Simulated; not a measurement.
# Stackings of CaF2-ML on GaS

Shifts are of the upper layer in fractions of its own cell; each row is held in its registry by symmetry or ends near it. The vacuum step is the top level less the bottom one. Sheets (with S of the lower layer towards F of the upper; CaF2-ML a predicted or substrate-bound sheet, here free; layers strained to one cell).

Levels used, each named beside its values: PBE+D3(BJ) (plane waves to 420 eV, PAW); PBE (plane waves to 420 eV, PAW); r2SCAN (plane waves to 500 eV, PAW). Geometries and values that name no level are of the first. Spin–orbit coupling is left out; PBE gaps are too small against experiment. A dipole correction is on.

```json
[
 {"registry and contact": "antiparallel, no shift; facing atoms over hollows or bridges", "space group": "P3m1", "spacing (Å)": "2.72", "energy over the lowest (meV/Å²)": "1.9", "vacuum step (eV)": "+0.02", "PBE gap (eV)": "2.53"},
 {"registry and contact": "antiparallel, shifted by (1/3,2/3); facing F atop S", "space group": "P3m1", "spacing (Å)": "3.34", "energy over the lowest (meV/Å²)": "7.8", "vacuum step (eV)": "-0.05", "PBE gap (eV)": "2.52"},
 {"registry and contact": "antiparallel, shifted by (2/3,1/3); facing atoms over hollows or bridges", "space group": "P3m1", "spacing (Å)": "2.58", "energy over the lowest (meV/Å²)": "0.0", "vacuum step (eV)": "+0.22", "PBE gap (eV)": "2.52"},
 {"registry and contact": "parallel, shifted by (1/3,2/3); facing atoms over hollows or bridges", "space group": "P3m1", "spacing (Å)": "2.71", "energy over the lowest (meV/Å²)": "2.1", "vacuum step (eV)": "+0.02", "PBE gap (eV)": "2.52"},
 {"registry and contact": "parallel, shifted by (2/3,1/3); facing atoms over hollows or bridges", "space group": "P3m1", "spacing (Å)": "___", "energy over the lowest (meV/Å²)": "0.0", "vacuum step (eV)": "+0.21", "PBE gap (eV)": "2.53"}
]
```

Complete the blanks.


- parallel, shifted by (2/3,1/3); facing atoms over hollows or bridges, spacing (Å): 2.61
